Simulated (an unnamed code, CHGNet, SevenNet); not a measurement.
# LiNbO₃ (R-3c, No. 167; start COD 2101178; high-temperature phase): lattice parameter a by level of theory

No measured value is used here.

| level (code) | value (Å) |
|---|---|
| CHGNet 0.3.0 (CHGNet) | 5.260 |
| CHGNet-r²SCAN (CHGNet) | 5.193 |
| SevenNet-0 (SevenNet) | 5.273 |
| PBEsol (unnamed code) | 5.183 |
| r²SCAN (unnamed code) | 5.184 |

CHGNet 0.3.0, CHGNet-r²SCAN, SevenNet-0, PBEsol, r²SCAN: the relaxation could not lower the start's symmetry, so the cell can be a saddle point above a distorted one. Cutoffs differ between the levels. The unnamed code's density-functional and Hartree–Fock values are scalar-relativistic unless marked +SOC, with PAW data made under PBE.

Machine-learned potentials (CHGNet 0.3.0, CHGNet-r²SCAN, SevenNet-0) are trained on DFT data, which may include these solids.

The unnamed code is a program for electronic structure.
